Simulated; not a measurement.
# WSe2: axis ratio against pressure

WSe2 (2H layered, P6_3/mmc, 19.843 Å³/atom at rest, c along z) under hydrostatic pressure, with the cell free. PBE-D3(BJ) in a plane-wave DFT program (PAW, default set), 420 eV, 12×12×3 Γ-centred mesh, Fermi-Dirac smearing 0.05 eV; ions are relaxed within the symmetry of each cell.

Here P stands for pressure and y for c/a.

```
pressure (GPa)    c/a
--------------  -----
-2.0            4.042
-1.0            3.949
0.0             3.899
0.3             3.889
0.7             3.875
1.5             3.854
5.0                 ?
```

Taking a straight line for y over the 6 complete rows: Means: P -0.083333, y 3.9180. About the means, the sum of products is -0.41380 and the sum of squares of P is 7.7883; the slope is their ratio. Least squares gives y = 3.9136 - 0.05313·P. Residuals (row less fit): 0.0221, -0.0177, -0.0146, -0.0087, -0.0014, 0.0201; standard error 0.0194 (degrees of freedom: 4).

Question: Estimate the missing y (P = 5.0); what did the run itself give?

Answer: y = 3.9136 - 0.05313 × 5.0 = 3.6480. The calculation gives 3.800, 0.1520 above the prediction (62.8 % of the range of y in the table once this value is filled in). The row lies outside the fitted rows, so this is an extrapolation. From the scatter of the fitted rows alone, a prediction at this place has a standard error of 0.0410, so the miss is 3.7 times that.

One order more, fitted to all 8 runs of the series, follows each within 0.014, so the miss is mostly smooth curvature: c/a falls ever more slowly as pressure rises. Other structures, which can take over under pressure, weren't tried. Rows are the converged runs of the series near zero and its far end; series whose fitted rows scatter by over a few per cent of the range, as at a crossing or softening among them, aren't shown in this form. Most that stay on the fit to the last digits aren't either.
